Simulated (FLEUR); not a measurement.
Converging the k-point mesh at a smearing width of 0.3 eV: Be (P-3m1, 2 atoms in the cell)

```yaml
crystal:
  lattice:
    - [1.13928, -1.97328, 0.00000]
    - [1.13928, 1.97328, 0.00000]
    - [0.00000, 0.00000, 3.56210]
  atoms:
    - { symbol: Be, position: [0.33333, 0.66667, 0.26404] }
    - { symbol: Be, position: [0.66667, 0.33333, 0.75000] }
```

Method: PBE, all-electron FLAPW (FLEUR), scalar-relativistic valence in FLEUR.

Base settings: Kmax = 4.3 1/bohr; GmaxXC = 12.9 1/bohr; xcFunctional = pbe; jspins = 1; l_soc = F; mode = hist; fermiSmearingEnergy = 0.00367493 Htr; mesh (inpgen div1-3) = 8 8 4; inpgen gamma flag = true; Gmax = 12.9 1/bohr.

In this ladder: fermiSmearingEnergy = 0.0110248 Htr.

Only quantities that move along the ladder and can be compared are tabulated.

The starting cell has typed, rounded lattice constants, without a prior relaxation at this level. Its lattice was rescaled by up to half a per cent. One atom was moved a little off its site on purpose. Values depend on the basis (sphere radii, cutoffs, local orbitals), which need not be converged.

Steps (kpt_div): 6 6 3; 7 7 4; 8 8 5; 10 10 6; 12 12 7; 15 15 8; 18 18 10; 22 22 12; 26 26 15; 32 32 18; 39 39 22.

Q: What is the coarsest kpt_div that holds the free energy within 1 meV/atom of the last step, with all finer ones?

A: 15 15 8; the step before is off by 1.8 meV/atom.

```tsv
kpt_div	free energy less the last step's (meV/atom)
6 6 3	44.09
7 7 4	35.55
8 8 5	2.68
10 10 6	6.88
12 12 7	-1.79
15 15 8	0.20
18 18 10	0.36
22 22 12	0.00
26 26 15	-0.04
32 32 18	0.01
39 39 22	0.00
```
